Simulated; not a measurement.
## SiC (zinc blende, 3C), cut as rod along [001] centred on an atom, 113 atoms under the ending, 1.31 nm across, dimers on {100} faces

The numbers are results of PBE (plane waves to 420 eV, PAW), not measurements.

The rod is finite, stands in vacuum and is ended by 90 hydrogen atoms (C58H90Si55). k-points: zone centre alone; occupations: Fermi-Dirac, 0.020 eV; spin polarisation not allowed. No spin-orbit coupling.

Levels round the gap, from the highest filled one. The participation number counts the atoms that a level spreads over, the last column its weight on the outer atoms and the ending.

```json
[
 {"level": "filled, level 264", "E (eV)": "-0.55", "participation number": "46", "weight": "0.58"},
 {"level": "filled, level 265", "E (eV)": "-0.54", "participation number": "61", "weight": "0.58"},
 {"level": "filled, level 266", "E (eV)": "-0.51", "participation number": "49", "weight": "0.58"},
 {"level": "filled, level 267", "E (eV)": "-0.42", "participation number": "57", "weight": "0.63"},
 {"level": "filled, level 268", "E (eV)": "-0.36", "participation number": "51", "weight": "0.74"},
 {"level": "filled, level 269", "E (eV)": "-0.23", "participation number": "57", "weight": "0.69"},
 {"level": "filled, level 270", "E (eV)": "-0.18", "participation number": "42", "weight": "0.82"},
 {"level": "filled, level 271", "E (eV)": "0.00", "participation number": "47", "weight": "0.74"},
 {"level": "empty, level 272", "E (eV)": "3.21", "participation number": "92", "weight": "0.54"},
 {"level": "empty, level 273", "E (eV)": "3.27", "participation number": "82", "weight": "0.49"},
 {"level": "empty, level 274", "E (eV)": "3.30", "participation number": "36", "weight": "0.89"},
 {"level": "empty, level 275", "E (eV)": "3.42", "participation number": "110", "weight": "0.67"},
 {"level": "empty, level 276", "E (eV)": "3.47", "participation number": "62", "weight": "0.75"},
 {"level": "empty, level 277", "E (eV)": "3.48", "participation number": "92", "weight": "0.69"},
 {"level": "empty, level 278", "E (eV)": "3.54", "participation number": "125", "weight": "0.62"},
 {"level": "empty, level 279", "E (eV)": "3.57", "participation number": "93", "weight": "0.52"}
]
```
